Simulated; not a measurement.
# Cu, response to strain

Start from Cu in the fcc (Cu type) structure (space group Fm-3m, No. 225; a = 3.564 Å; relaxed with 0.1 eV smearing). Axes: x, y, z lie along the cube axes.

Strains are applied to the cell and any free atomic positions relax.

The values are results of PBEsol, no spin-orbit coupling, not measurements.

Candidates:
(a) uniaxial strain ε_zz = −3.00 %
(b) uniaxial strain ε_zz = +2.50 %
(c) uniaxial strain ε_zz = +1.50 %
(d) uniaxial strain ε_zz = −0.50 %

Notes on the quantities. energy relative to the base: free energy F.

Order them by energy relative to the base, highest first.

(a) uniaxial strain ε_zz = −3.00 % (+7.0 meV/atom), (b) uniaxial strain ε_zz = +2.50 % (+4.5 meV/atom), (c) uniaxial strain ε_zz = +1.50 % (+1.6 meV/atom), (d) uniaxial strain ε_zz = −0.50 % (+0.2 meV/atom)

Whether these cells are dynamically stable was not tested. All final runs are without spin polarisation.
